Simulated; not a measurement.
Cell and atoms of molten silicon (Si₆₄): The frame is taken from the liquid, at a set temperature of 1900 K (mean kinetic temperature of the stretch 1978 K), run with the CHGNet potential and a short-range wall. The volume is set by the preparation, not predicted. It is a model cell: composition and starting density were chosen by hand, and all elements were melted together. Levels lie close to the Fermi energy in this frame, and no moments were tried. The stretch lasted under a few ps.

```
CELL_PARAMETERS angstrom
     10.81274     0.00000     0.00000
      0.00000    10.81274     0.00000
      0.00000     0.00000    10.81274
ATOMIC_POSITIONS crystal
  Si 0.86773 0.19381 0.48023
  Si 0.58480 0.39442 0.18137
  Si 0.76061 0.93606 0.11551
  Si 0.28728 0.80454 0.45922
  Si 0.86342 0.56955 0.38089
  Si 0.96215 0.05007 0.18719
  Si 0.63404 0.00310 0.39454
  Si 0.91486 0.49885 0.80339
  Si 0.04523 0.86260 0.54291
  Si 0.70159 0.87826 0.55725
  Si 0.84764 0.82941 0.30725
  Si 0.56889 0.63245 0.84323
  Si 0.66859 0.49659 0.01188
  Si 0.55432 0.68783 0.08508
  Si 0.54037 0.08382 0.66698
  Si 0.32035 0.61691 0.22720
  Si 0.67671 0.48637 0.51589
  Si 0.78425 0.15050 0.26954
  Si 0.80372 0.65686 0.66678
  Si 0.03190 0.29970 0.04267
  Si 0.07789 0.08756 0.00381
  Si 0.61796 0.84742 0.23315
  Si 0.33337 0.38366 0.14460
  Si 0.07546 0.28876 0.46328
  Si 0.17052 0.55160 0.83225
  Si 0.51000 0.34826 0.56951
  Si 0.74156 0.23698 0.67801
  Si 0.30490 0.42473 0.58347
  Si 0.43415 0.92757 0.72012
  Si 0.11455 0.03681 0.41224
  Si 0.26296 0.97421 0.57626
  Si 0.13353 0.50620 0.46901
  Si 0.45071 0.83160 0.92544
  Si 0.67957 0.15052 0.87024
  Si 0.22844 0.93265 0.15601
  Si 0.49655 0.38021 0.96163
  Si 0.99010 0.15861 0.66007
  Si 0.42458 0.84540 0.28301
  Si 0.22456 0.82078 0.85095
  Si 0.98035 0.71018 0.85527
  Si 0.19133 0.17432 0.85798
  Si 0.41576 0.44734 0.35077
  Si 0.21026 0.38654 0.97974
  Si 0.02067 0.82005 0.03877
  Si 0.79596 0.41518 0.23455
  Si 0.33699 0.58068 0.97819
  Si 0.81029 0.00795 0.68158
  Si 0.06370 0.97217 0.74254
  Si 0.70276 0.21747 0.08456
  Si 0.84142 0.74222 0.11482
  Si 0.64980 0.71122 0.42616
  Si 0.50513 0.17050 0.43288
  Si 0.49955 0.05638 0.92794
  Si 0.10963 0.71901 0.33210
  Si 0.30383 0.65117 0.71998
  Si 0.78413 0.72560 0.90718
  Si 0.33610 0.18662 0.67854
  Si 0.93893 0.26155 0.84735
  Si 0.53518 0.09635 0.18080
  Si 0.94551 0.47374 0.57286
  Si 0.30989 0.04426 0.31898
  Si 0.12690 0.36178 0.27146
  Si 0.44606 0.43646 0.75358
  Si 0.46789 0.57791 0.59626
```

The numbers are results of PBE, scalar-relativistic without spin-orbit coupling (plane waves to 420 eV, PAW), not measurements. Sampling: one k-point at (1/4, 1/4, 1/4); Fermi-Dirac width 0.1 eV; no spin polarisation. One k-point is coarse where levels lie close to the Fermi energy, as here: forces can move by some tenths of an eV/Å on a denser mesh.

Task: What static pressure (without the ions' kinetic part) does the frame have on this sampling and cutoff?

Result: -0.96 GPa

Task: Predict the force on each atom.

Result: 
```tsv
atom	Fx	Fy	Fz
Si1	-0.20	0.40	-0.08
Si2	-0.84	-0.56	1.36
Si3	0.92	2.42	-1.35
Si4	-0.04	-1.32	-0.57
Si5	-0.22	0.73	0.45
Si6	0.00	-0.60	0.65
Si7	0.50	1.08	-0.58
Si8	0.08	-0.75	-0.33
Si9	0.39	-0.04	-0.58
Si10	-0.12	-0.91	0.23
Si11	0.21	-0.12	1.52
Si12	0.01	0.33	0.18
Si13	1.53	1.52	-0.52
Si14	-0.41	-0.26	-0.11
Si15	1.77	2.67	-0.99
Si16	0.31	0.35	-0.22
Si17	0.85	0.88	0.01
Si18	0.25	-0.08	0.97
Si19	-0.30	-0.09	-0.35
Si20	-1.30	0.14	1.47
Si21	-0.57	-1.91	1.22
Si22	0.73	-0.86	0.40
Si23	0.66	0.00	1.16
Si24	-0.35	-1.53	0.85
Si25	-2.09	-1.10	1.04
Si26	1.39	-1.49	-0.86
Si27	-0.50	0.08	-0.85
Si28	-1.23	-0.69	-0.55
Si29	-1.50	-2.50	0.80
Si30	-1.24	0.64	-0.37
Si31	-0.25	1.18	1.40
Si32	0.15	0.98	-0.87
Si33	0.18	-0.38	0.19
Si34	0.70	0.13	0.17
Si35	-0.78	-0.48	-0.92
Si36	-0.69	-0.67	-0.01
Si37	0.65	0.44	0.11
Si38	-3.14	-0.37	0.33
Si39	-0.02	0.25	-0.11
Si40	2.20	0.07	-1.39
Si41	0.87	1.29	-1.21
Si42	0.18	0.07	-0.18
Si43	-0.32	-0.47	-2.13
Si44	1.73	1.17	0.19
Si45	0.26	-0.77	-0.42
Si46	0.83	0.49	0.68
Si47	0.51	0.67	0.93
Si48	0.23	-0.96	0.51
Si49	-0.52	0.40	-0.64
Si50	0.01	-2.33	0.17
Si51	0.53	-0.79	-0.15
Si52	-0.95	-0.17	-0.32
Si53	-1.09	-0.42	0.54
Si54	0.33	-0.52	0.28
Si55	0.84	1.70	-0.96
Si56	-2.33	-0.28	-0.01
Si57	-0.24	-0.06	-0.40
Si58	-0.24	0.58	-0.11
Si59	-0.19	0.19	-0.05
Si60	-0.58	-0.11	-0.06
Si61	1.33	0.84	0.82
Si62	0.27	0.39	-0.83
Si63	0.01	-0.55	1.69
Si64	0.82	2.09	-1.25
```
(forces in eV/Å)
